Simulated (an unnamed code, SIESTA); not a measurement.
A SIESTA input for a self-consistent single point of BiSbPd2 (P-6m2, 4 atoms in the cell) (DFT, LDA PW92, numerical atomic orbitals DZP, PseudoDojo LDA standard norm-conserving potentials (rewritten from UPF to PSML)):

```
# files in the folder: Sb.psml Bi.psml Pd.psml (PseudoDojo LDA standard)
SystemName  BiSbPd2
SystemLabel BiSbPd2

NumberOfAtoms                4
NumberOfSpecies              3
%block ChemicalSpeciesLabel
  1 51 Sb
  2 83 Bi
  3 46 Pd
%endblock ChemicalSpeciesLabel
LatticeConstant              1.0 Ang
%block LatticeVectors
     4.134362000    0.000000000    0.000000000
    -2.067181000    3.580462000    0.000000000
     0.000000000    0.000000000    5.616790000
%endblock LatticeVectors
AtomicCoordinatesFormat      Bohr
%block AtomicCoordinatesAndAtomicSpecies
     3.906409846    2.255361938    0.000000000  1
     0.000000000    0.000000000    5.307097400  2
    -0.000003906    4.510730642    8.029744508  3
    -0.000003906    4.510730642    2.584450292  3
%endblock AtomicCoordinatesAndAtomicSpecies

XC.functional                LDA
XC.authors                   PW92
PAO.BasisSize                DZP
PAO.EnergyShift              0.01 Ry
MeshCutoff                   400 Ry
%block kgrid.MonkhorstPack
    6   0   0  0.0
    0   6   0  0.0
    0   0   4  0.0
%endblock kgrid.MonkhorstPack
OccupationFunction           FD
ElectronicTemperature        100.0 meV

MaxSCFIterations             150
SCF.Mixer.Method             Pulay
SCF.Mixer.Weight             0.1
SCF.Mixer.History            8
SCF.DM.Tolerance             1.0E-04
Diag.ParallelOverK           true
WriteForces                  true
```

Task: Give the unnamed-code input for the same structure, mesh, smearing and functional.

Result: This is the input that was run; spellings and numerical settings could be chosen otherwise.

Unnamed-code input:
```yaml
crystal:
  lattice:
    - [4.134362, 0.000000, 0.000000]
    - [-2.067181, 3.580462, 0.000000]
    - [0.000000, 0.000000, 5.616790]
  atoms:
    - { symbol: Sb, position: [0.666667, 0.333333, 0.000000] }
    - { symbol: Bi, position: [0.000000, 0.000000, 0.500000] }
    - { symbol: Pd, position: [0.333333, 0.666667, 0.756510] }
    - { symbol: Pd, position: [0.333333, 0.666667, 0.243490] }
basis:
  ecutwfc: 420.0
kpoints:
  mp_grid:
    grid: [6, 6, 4]
hamiltonian:
  xc: lda
  pseudopotentials:
    paw: { folder: ./paw }
    kind: paw
scf:
  occupations:
    method: fermi_dirac
    width: 0.1
output:
  forces: true
  eigenvalues: true
  stress: true
```

Basis settings and potentials, where a program has them, do not carry over. This input uses DFT, LDA (PW92), plane waves, PAW files made with PBE. LDA parametrisations can differ slightly between programs.

The starting cell comes from a database of computed structures (which also holds hypothetical and non-ambient phases and stackings), without a prior relaxation at this level. Its lattice was rescaled by a random factor within 2.5 % of one.
